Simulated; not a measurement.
Functionals compared on N on the 1x1 (0001) surface of epsilon TaN (cut with top plane 2 Ta), one in a 1x1 cell, started at the site 'hollow Ta', in the program (plane waves, PAW). The structure was relaxed with PBE; the other rows are single points on it, each with its references at the same level. Cutoff 420 eV (500 eV for r2SCAN).

Host crystal: epsilon TaN, a metal or without a clear band gap (PBE).

Slab: 21 atoms, 8.7 Å thick at the start under the adsorbate (thin: gaps and levels are the slab's own); k 6x6x1, smearing 0.1 eV, dipole-corrected; 8 atoms held, the rest relaxed; symmetry of the start imposed; no spin, no spin-orbit, no U, no dispersion correction. At the end it is bonded to 2 Ta. In PBE it is, or lies within 0.03 eV of, the lowest of the starts that converged. These notes are the PBE run's. Adsorption energies are against ½ N2(g). A negative adsorption energy means that the adsorbate is more stable on the surface than in its reference.

```
functional  adsorption energy (eV)  work function of the top face (eV)  change of the work function (eV)  rough cost of the single point
----------  ----------------------  ----------------------------------  --------------------------------  ------------------------------
PBE                          -2.38                                5.63                              1.13                               –
RPBE                             ?                                   ?                                 ?   around 3 core-minutes (rough)
r2SCAN                       -2.65                                5.75                              1.22   around 7 core-minutes (rough)
```

Complete the blanks.


- RPBE, adsorption energy (eV): -2.20
- RPBE, work function of the top face (eV): 5.50
- RPBE, change of the work function (eV): 1.13

The program is an electronic-structure code.
